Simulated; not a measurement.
Structure of amorphous La24O36 (periodic cell):

```xyz
60
Lattice="10.1997 -0.2629 -0.1340 -0.2629 10.2033 0.3399 -0.1340 0.3399 10.3388" Properties=species:S:1:pos:R:3 pbc="T T T"
La     6.3135     2.1393     1.3157
La     1.1083     3.5123     9.3882
La     4.6316     0.3185     5.7494
La     7.7129     6.4418     2.4847
La     2.9017     1.6040     2.6372
La     9.8469     3.3387     2.5620
La     4.9600     8.7813     2.2227
La     7.8513     5.0603     9.6518
La     4.5267     3.8291     7.8040
La     9.5990     0.0771     0.6805
La     5.9041     8.2414     8.9023
La     4.5550     5.3183     0.9243
La     7.9969    -0.0254     4.2229
La     2.9315     5.0568     4.4147
La     2.5092    10.3959     9.7072
La     6.7322     3.4680     4.6165
La     5.6731     6.8609     5.6083
La     9.5111     5.3826     6.2460
La     0.9853     2.2753     6.0614
La     1.6266     8.5464     4.4141
La     2.5284     7.0064     7.7723
La     9.4508     8.7608     7.8853
La     8.0820     1.6810     7.9660
La     1.3248     6.9787     0.9906
O      4.2427     3.4725     2.4370
O      3.6635     9.5807     3.8444
O      1.6210     3.1544     3.9723
O      9.3274     0.4570     6.1492
O      9.1287     3.3194     4.9792
O      6.0526     2.2274     6.8516
O      7.3788     3.9812     2.3682
O      6.6201     6.4527     0.3684
O      6.2253     9.0725     6.2260
O      4.9316     4.5649     5.6060
O      8.1162     6.7248     7.9447
O      0.4461     7.7529     6.3717
O      3.8661     9.3688     8.1313
O      7.6898     5.8773     4.7897
O      1.4621     6.4085     3.2688
O      1.1278     8.4391     9.2323
O      7.6718     9.7233     9.3253
O      2.3616     5.4639     9.8927
O      9.3175     3.8394     8.0531
O      1.1088     2.2359     1.1914
O      2.2924     0.6533     5.1747
O      8.9001     1.2666     2.5735
O      8.0344     2.3982    10.2013
O      0.8734     9.1435     2.0140
O      3.2791     7.2466     5.5322
O      1.7817     4.7965     6.6507
O      7.4333     8.7819     2.6541
O      4.8432     6.3670     7.9137
O      9.5622     5.3152     0.9286
O      6.1318     1.2938     3.8365
O      3.7551     7.6891     0.5929
O      4.3917     0.6465     0.7929
O      5.6007     4.0548     9.9148
O      0.3440     1.1471     8.9918
O      5.2935     6.5469     3.0741
O      2.7996     2.3053     8.1160
```

Method: PBE, scalar-relativistic without spin-orbit coupling (plane waves to 420 eV, PAW).

A CHGNet melt-quench gave the starting glass, which DFT then relaxed. O atoms were pushed apart under 1.9 Å during the dynamics, to hinder bonds among them. The hot cell started wider than the set density and was brought back towards it in steps. It is the lowest in DFT energy of 2 quenches. It is a model cell: composition and starting density were chosen by hand, and all elements were melted together. No dispersion term was used. Its density started from a set value of 5.76 and ended at 6.05 g/cm³. The simulated quench (nominally 430 K/ps over its main leg) is rapid and tends to freeze in more defects than a deposited or slowly cooled glass has. One small periodic cell is one sample of the glass; other quenches scatter about these values. Volume and shape were free in the relaxation. Cycles of charging lowered its energy after that relaxation.

Cut-offs for bonds: La-La 3.96 Å, La-O 2.96 Å, O-O 1.58 Å. Two cations that share two anions don't count as bonded, nor two that share one unless they lie closer than La-La 3.85 Å.

### Question
Give the coordination numbers, mean bond lengths and angles.

### Answer

```
Quantity                                                                                                         Value
---------------------------------  -----------------------------------------------------------------------------------
Mean coordination of La by anions  5.92 (4 with 5, 18 with 6, 2 with 7); 16 close contacts or bonds to cations besides
Mean coordination of O                                                            3.94 (3 with 3, 32 with 4, 1 with 5)
Mean La-O bond                                                                   2.478 Å (spread 0.139 Å, 142 counted)
Mean La-La close contact                                                           3.754 Å (spread 0.094 Å, 8 counted)
Bond angle at La                                                                             mean 100.3°, spread 30.3°
Bond angle at O                                                                              mean 109.0°, spread 17.3°
```

### Question
List the pairs of like atoms that count as bonded by the rules above.

### Answer
La1-La7 (3.77 Å), La2-La19 (3.55 Å), La2-La9 (3.78 Å), La7-La11 (3.91 Å), La9-La21 (3.75 Å), La11-La12 (3.80 Å), La13-La16 (3.74 Å), La19-La23 (3.73 Å).
